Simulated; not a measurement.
Consider the following.

```
CoSi
1.0
    4.38573     0.00000     0.00000
    0.00000     4.38573     0.00000
    0.00000     0.00000     4.38573
Co Si
4 4
Direct
  0.85430   0.64570   0.35430
  0.64570   0.35430   0.85430
  0.35430   0.85430   0.64570
  0.14570   0.14570   0.14570
  0.15669   0.34331   0.65669
  0.34331   0.65669   0.15669
  0.65669   0.15669   0.34331
  0.84331   0.84331   0.84331
```

These are PBEsol, rigid bands (plane waves, PAW, scalar-relativistic) values and carry that method's errors. Geometry: cell and atoms relaxed with PBEsol.

Question: Is this a good metal at this level?

Answer: No. It is a semimetal: the valence and conduction bands overlap by about 0.23 eV on the k-mesh, and few carriers conduct. N(E_F) = 1.25 states/eV a cell at 300 K and the Drude plasma energy along the best axis is 0.93 eV, against 9 to 13 eV for Cu, Ag and Al at such levels.

Spin-orbit coupling is left out; it splits bands near the Fermi level.

Treated as nonmagnetic (a ferromagnetic start lost its moment, other orders weren't tried): CoSi (P2_13).
